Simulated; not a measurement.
The reference is WSe$_{2}$ (space group P6_3/mmc, No. 194; a = 3.2791 Å, c = 12.7861 Å; layered, stacked along the Cartesian z axis).

Computed with Kohn–Sham DFT with the PBE-D3(BJ) functional, run with PAW and 420 eV plane waves, no spin-orbit coupling.

Base values:

```
Quantity                                               Value
----------------------------  ------------------------------
Gap between the host's bands                         0.87 eV
Gap character                 indirect, Γ → K–Γ (47 % along)
```

One thing is altered: 0.357 electrons added to each cell, a density of 3.0×10^21 cm⁻³, with a uniform compensating background at fixed cell and a 300 K Fermi–Dirac width.

**Question.** What does the calculation give for the Fermi level from band edge after the change?

**Answer.** The Fermi level relative to the doped band's edge (positive inside the band; to 0.05 eV) comes out as +0.45 eV.

**Question.** What happens to the gap between the host's bands?

**Answer.** The gap between the host's bands shrinks by 0.03 eV to 0.84 eV.

**Question.** How does this affect the gap character?

**Answer.** The gap character is still indirect, Γ → K–Γ (47 % along).

**Question.** What happens to the largest internal atomic displacement?

**Answer.** The largest internal atomic displacement comes out as 0.013 Å.

Charged cell with a jellium background: band edges are those of the host's band count, energies are not comparable with the neutral cell, and many-body gap narrowing is missing. With W present, leaving out spin-orbit coupling can change the band edges. Stability against distortions was not tested.
